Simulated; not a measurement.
The parent structure is As in the A7 type structure (space group R-3m, No. 166; a = 3.7454 Å, c = 9.7545 Å (hexagonal axes); layered).

The values are results of PBEsol-D3(BJ)/PAW, no spin-orbit coupling, not measurements.

For the base:

| Property | Result |
|---|---|
| In-plane lattice parameter a | 3.745 Å |

One thing is altered: a free-standing slab of 1 layer (2 atoms, 2 a layer) is cut normal to the stacking axis, with 15 Å of vacuum and the in-plane cell relaxed.

### Question
Estimate the effect on the valence-band top at Γ, in-plane lattice parameter a, excess energy per area of both faces and gap character.

### Answer
The valence-band top at Γ (three highest levels, from the VBM) comes out as 0.00, 0.00, -0.93 eV; the in-plane lattice parameter a drops by 0.228 Å, from 3.745 Å to 3.517 Å; the excess energy per area of both faces (slab less bulk energy over the cell's area: twice a surface energy) comes out as 0.97 J/m²; the gap character comes out as indirect, Γ → Γ–M (62 % along).

The excess energy carries the mismatch between the slab's and the bulk's meshes. No phonon test of stability was made. k-point labels follow each cell's own Brillouin zone.
